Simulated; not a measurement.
Consider this model of liquid or glassy (it is in mid-quench) W20Re10Os10B10. The frame is taken from the quench, at a set temperature of 2175 K (mean kinetic temperature of the ramp that ends there 2296 K), run with the CHGNet potential and a short-range wall. The volume is set by the preparation, not predicted. It is a model cell: composition and starting density were chosen by hand, and all elements were melted together. Levels lie close to the Fermi energy in this frame, and no moments were tried. The stretch lasted under a few ps.

```
OsReW2B
1.0
    8.84879     0.00000     0.00000
    0.00000     8.84879     0.00000
    0.00000     0.00000     8.84879
W Re Os B
20 10 10 10
Direct
  0.22823   0.69950   0.95602
  0.58749   0.25043   0.69576
  0.64878   0.95169   0.85128
  0.49905   0.97061   0.52685
  0.23545   0.27501   0.04713
  0.83845   0.97196   0.39726
  0.87977   0.40768   0.78098
  0.72462   0.50497   0.50676
  0.43451   0.47157   0.49635
  0.19614   0.98811   0.04998
  0.99644   0.76487   0.13272
  0.09145   0.94274   0.58568
  0.50654   0.67523   0.10227
  0.26470   0.79595   0.32112
  0.07488   0.19615   0.32539
  0.95827   0.90830   0.87018
  0.01857   0.68888   0.41554
  0.04513   0.39803   0.54496
  0.48614   0.14892   0.99146
  0.85310   0.12360   0.10744
  0.54467   0.72956   0.41677
  0.42016   0.47845   0.92400
  0.28875   0.19139   0.56817
  0.72363   0.69702   0.93209
  0.23364   0.65689   0.59039
  0.08351   0.16682   0.83215
  0.99950   0.43692   0.08191
  0.36518   0.07714   0.30643
  0.70971   0.39029   0.98780
  0.22289   0.53154   0.21887
  0.57244   0.93857   0.22650
  0.17181   0.44215   0.80197
  0.77787   0.29952   0.33346
  0.47678   0.70991   0.72273
  0.83159   0.07593   0.61832
  0.49904   0.38527   0.21947
  0.99078   0.64427   0.71292
  0.34720   0.01148   0.77452
  0.76047   0.79949   0.62565
  0.76439   0.58413   0.22592
  0.94972   0.46886   0.33329
  0.61813   0.48724   0.76411
  0.18165   0.83639   0.77602
  0.40441   0.89365   0.97094
  0.57480   0.16744   0.24313
  0.07535   0.94550   0.31892
  0.76648   0.91077   0.07967
  0.77547   0.16872   0.86095
  0.36119   0.26483   0.80635
  0.27970   0.33359   0.35968
```

Calculation: PBE, scalar-relativistic without spin-orbit coupling (plane waves to 420 eV, PAW). Sampling: one k-point at (1/4, 1/4, 1/4); Fermi-Dirac width 0.1 eV; no spin polarisation. One k-point is coarse where levels lie close to the Fermi energy, as here: forces can move by some tenths of an eV/Å on a denser mesh.

Question: What static pressure (without the ions' kinetic part) does the frame have on this sampling and cutoff?

Answer: 15.04 GPa

Question: List the forces that the calculation returns.

Answer: 
```tsv
atom	Fx	Fy	Fz
W1	-0.71	-0.96	0.77
W2	-0.60	-0.20	0.58
W3	-1.48	0.58	-0.63
W4	1.29	1.85	2.49
W5	-0.04	0.93	2.51
W6	-1.34	-3.12	-7.73
W7	-1.77	-3.35	-0.26
W8	1.47	0.72	3.00
W9	-0.33	-2.01	1.73
W10	-1.19	0.10	2.10
W11	-2.19	0.80	-0.41
W12	1.75	1.99	-1.64
W13	-0.97	1.50	0.98
W14	3.45	0.66	-1.34
W15	-1.36	0.71	-0.73
W16	-1.64	-0.33	0.54
W17	-4.30	0.73	0.21
W18	1.48	-0.91	-1.68
W19	1.72	1.26	2.29
W20	0.27	0.10	-2.08
Re21	1.45	-3.37	-0.26
Re22	3.58	-1.78	-0.10
Re23	-0.92	2.96	-0.39
Re24	3.18	-2.13	-0.49
Re25	2.72	0.96	0.48
Re26	-1.41	0.16	-2.29
Re27	-2.05	-0.01	-1.53
Re28	-5.53	3.64	-0.36
Re29	-2.44	-1.07	2.67
Re30	0.93	-0.48	1.48
Os31	3.53	-2.71	-2.48
Os32	0.83	-1.23	-0.03
Os33	-0.02	-1.30	-0.39
Os34	2.04	0.16	1.45
Os35	-0.77	5.49	6.00
Os36	-0.86	0.65	-0.61
Os37	-2.03	3.98	0.99
Os38	0.24	-1.32	-0.88
Os39	-0.50	-1.97	-0.22
Os40	0.03	0.63	-0.64
B41	0.35	-0.74	-1.10
B42	-0.15	1.39	-0.19
B43	-0.43	-0.08	-1.14
B44	2.18	-0.97	1.54
B45	2.39	1.71	0.16
B46	-0.46	-0.37	-1.19
B47	0.86	-3.04	-0.82
B48	0.50	0.87	0.45
B49	-1.41	-0.34	-0.44
B50	0.66	-0.75	-0.39
```
(forces in eV/Å)
